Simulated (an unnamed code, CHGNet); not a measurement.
# How well does each level of theory give the lattice parameter a of rutile RuO2?

Reference value: 4.497 Å (measured, room temperature, no zero-point or thermal correction; as tabulated in Hiroi (2015), arXiv:1503.02262).

### Question
What do CHGNet-r²SCAN, PBE, PBEsol-D3(BJ), r²SCAN, HSE06 give, and how far is each from the reference?

### Answer

```json
[
 {"level (code)": "CHGNet-r²SCAN", "value (Å)": "4.457", "difference (%)": "-0.89"},
 {"level (code)": "PBE (unnamed code)", "value (Å)": "4.523", "difference (%)": "+0.58"},
 {"level (code)": "PBEsol-D3(BJ) (unnamed code)", "value (Å)": "4.447", "difference (%)": "-1.11"},
 {"level (code)": "r²SCAN (unnamed code)", "value (Å)": "4.480", "difference (%)": "-0.38"},
 {"level (code)": "HSE06 (unnamed code)", "value (Å)": "4.447", "difference (%)": "-1.11"}
]
```

The reference is not for a static lattice or low temperature, so close values are not ranked against it.

The measured value isn't corrected to a static lattice, so vibrations enter the comparison. The crystal itself was run without spin with PBE, PBEsol-D3(BJ), r²SCAN, HSE06; a magnetic state was not tried in these runs. HSE06: the run has no spin polarisation, so it can have missed a magnetic state. Cutoffs and k meshes differ between the levels. The unnamed code's density-functional and Hartree–Fock values are scalar-relativistic unless marked +SOC, with PAW data made under PBE.

Machine-learned potentials (CHGNet-r²SCAN) are trained on DFT data: a solid inside that data is no test of them.

Differences are worked out from the printed values.

The unnamed code is a program for electronic structure.
